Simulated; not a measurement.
Band offsets of CsSnBr3 less CsPbBr3 at a (001) junction, both in the cubic perovskite type (CsPbBr3 and CsSnBr3 held in this type, which need not be the stable form; untilted and non-polar, as the cell's symmetry holds it, where a distortion can lie lower) on the lattice of CsPbBr3, plain interfaces, from a 4/4 superlattice relaxed at PBE. Every level ran on that geometry; hybrids on coarser meshes.

Methods: PBE (plane waves to 420 eV, PAW); HSE06 (plane waves to 420 eV, PAW); HSE06 with spin-orbit coupling (plane waves to 420 eV, PAW). Geometries and values that name no level are of the first. Values not marked SOC have no spin–orbit coupling. Its k-point mesh 5×5×1, Fermi–Dirac width 0.01 eV. HSE06 ran on meshes of its own (4×4×4, 3×3×1, 3×3×3); its edges and gaps are taken over the mesh and over extra points off it, mostly where PBE has its edges.

```csv
level,valence offset (eV),conduction offset (eV),alignment
PBE,+0.79,-0.25,type I
"HSE06 edges, PBE line-up",?,?,?
HSE06,?,?,–
HSE06+SOC,?,?,?
```

Task: What belongs in the gaps?

Result: 
- HSE06 edges, PBE line-up, valence offset (eV): +0.92
- HSE06 edges, PBE line-up, conduction offset (eV): -0.27
- HSE06 edges, PBE line-up, alignment: type I
- HSE06, valence offset (eV): +0.93
- HSE06, conduction offset (eV): -0.26
- HSE06+SOC, valence offset (eV): +0.86
- HSE06+SOC, conduction offset (eV): +0.62
- HSE06+SOC, alignment: type II

Against the last row, PBE's valence offset differs by -0.07 eV and its conduction offset by -0.87 eV (PBE less that row); the type changes from type I to type II.
